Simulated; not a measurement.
```xyz
2
Lattice="-0.0022 2.1759 2.1802 2.1759 -0.0022 2.1802 2.1737 2.1737 0.0000" Properties=species:S:1:pos:R:3 pbc="T T T"
Si     1.0868     1.0868     1.0905
C      0.0000     0.0000    -0.0005
```

Calculation: PBEsol with spin-orbit coupling, rigid bands (plane waves, PAW). Condition of this run: uniaxial stress along [110] of 1 GPa (compression positive) (the target of the relaxation). How the cell was made: cell and atoms relaxed with PBEsol, then loaded as said.

Question: What conductivity effective mass do dilute electrons have at 300 K?

Answer: 0.31 (x), 0.31 (y), 0.27 (z) mₑ.

Question: Predict the hole conductivity mass (n e² τ/σ) at 300 K, by direction if it differs.

Answer: 0.69 (x), 0.69 (y), 0.71 (z) mₑ, from the diagonal of the conductivity tensor along the cubic axes. The stress also gives holes a sizeable xy term, so within the xy plane they are lighter along [110], the axis of compression, and heavier along [1-10].

Question: And the band gap?

Answer: 1.22 eV at this level; semilocal functionals usually fall short of the measured gap.

Rigid bands, one relaxation time for all states, no polarons.
